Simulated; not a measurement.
Rock-salt VN (cubic form, which distorts at low temperature) was calculated with r²SCAN (plane waves, PAW).

The run printed, among other lines:

```
Crystal: 2 atoms, lattice volume = 17.228 Å³
Basis set: ecut = 560 eV, 531 PW (Γ), exchange–correlation on 72×72×72 points (27 copies of the dense FFT grid, shifted against one another)
Bands: 13, of which v1, the nominal top of the filled ones, is band 9 counted from 1 (8 counted from 0)
Symmetry: 48 space group operations
Space group: Fm-3m (ITA 225), of the structure as read, at distance tolerance 2.6e-5 Å
k-points: 328 of 10648
Functional: x = r2scan, c = r2scan; τ floored in thin density (d = 2e-4 eV/Å³)
SCF iter   1: F=—  HF=-3304.088367 eV  |F-HF|=—  |Δ(HF+E_count)|=         —  Δρ=2.24e-2  dr2=8.01e-2  dr2_τ=1.56e-1
SCF iter   2: F=—  HF=-3304.187025 eV  |F-HF|=—  |Δ(HF+E_count)|=   9.87e-2  Δρ=7.88e-3  dr2=3.71e-3  dr2_τ=2.04e-3
  ...
SCF iter   7: F=—  HF=-3304.189227 eV  |F-HF|=—  |Δ(HF+E_count)|=   1.67e-7  Δρ=3.70e-6  dr2=1.28e-9  dr2_τ=1.21e-10
SCF iter   8: F=-3304.189227 eV  HF=-3304.189227 eV  |F-HF|=7.91e-11  |Δ(HF+E_count)|=  8.41e-11  Δρ=8.73e-7  dr2=1.31e-10  dr2_τ=1.09e-11
SCF 1 converged in 8 iterations: F = -3304.189227 eV  dr2 = 1.31e-10
SCF converged after 8 iterations
Free energy (F): -3304.189227 eV
Internal energy: -3304.176032 eV  (E = F + TS)
E sigma→0 (E₀):  -3304.182629 eV
Fermi energy:    18.883187 eV
--- Forces (eV/Å), atoms counted from 1 ---
  atom   1  V     -0.00000000     0.00000000    -0.00000000
  atom   2  N      0.00000000     0.00000000     0.00000000
--- Stress (GPa, compression-positive) ---
        0.000414       0.000000      -0.000000
       -0.000000       0.000414       0.000000
        0.000000      -0.000000       0.000414
  P = ⅓ Tr σ = 0.0004 GPa (0.004 kbar)
```

### Question
Write an input file that produces this run.

### Answer
This is not unique; one that fits is 
Input:
```yaml
crystal:
  lattice:
    - [0.0, 2.0499190884, 2.0499190884]
    - [2.0499190884, 0.0, 2.0499190884]
    - [2.0499190884, 2.0499190884, 0.0]
  atoms:
    - { symbol: V, position: [0.0, 0.0, 0.0] }
    - { symbol: N, position: [0.5, 0.5, 0.5] }
basis:
  ecutwfc: 560
  ecutrho_ratio: 4
  xc_grid: 3
kpoints:
  mp_grid: { grid: [22, 22, 22] }
hamiltonian:
  xc: r2scan
  dispersion: none
  pseudopotentials: { kind: paw }
scf:
  occupations: { method: fermi_dirac, width: 0.05 }
  convergence: { dr2_threshold: 0.0000000002 }
output:
  forces: true
  stress: true
  eigenvalues: true
```

The PAW data were made under PBE.

Note: symmetry holds this phase in the static calculation, where it need not be a minimum.

Cost on a shared machine: around 14 core-seconds (rough).

The program is a first-principles code.
